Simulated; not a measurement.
The starting structures come from a database of crystals and need not be the phases stable at ambient conditions.

 Where the default PAW files enter, the runs use the earlier of the program's two default sets.

Here is the system:

```
GeSe2
1.0
    6.36587     0.00000     0.00000
    0.82953     6.31159     0.00000
    2.76817    -3.15579     4.19783
Ge Se
2 4
Direct
  0.25000   0.25000   0.50000
  0.00000   0.00000   0.00000
  0.36296   0.88704   0.51204
  0.62500   0.12500   0.01204
  0.88704   0.36296   0.48796
  0.12500   0.62500   0.98796
```

Space group of this cell: I-42d. The cell is taken as given.

Computed with PBEsol (plane waves, PAW).

The current runs along the normal of the first two printed vectors; no spin-orbit coupling. Scaled by the factor s: all lengths (ions clamped). Meshes 8×8×8 and 6×6 across the current in all rows.

```tsv
s	mean pressure (GPa)	band gap (eV)
0.98	3.5	?
1.00	-0.3	1.60
1.02	-3.0	1.46
```

Question: Take the slope of the band gap against ln s from the two given rows, extrapolate to s = 0.98, and say what the run there gives.

Answer: Slope = (1.46 − 1.60) / ln 1.02 = -7.07 eV. The line gives 1.60 + (-7.07) × ln 0.98 = 1.74 eV. The run gives 1.72 eV, about 0.02 eV under the line, which is close to the rounding of the gaps.
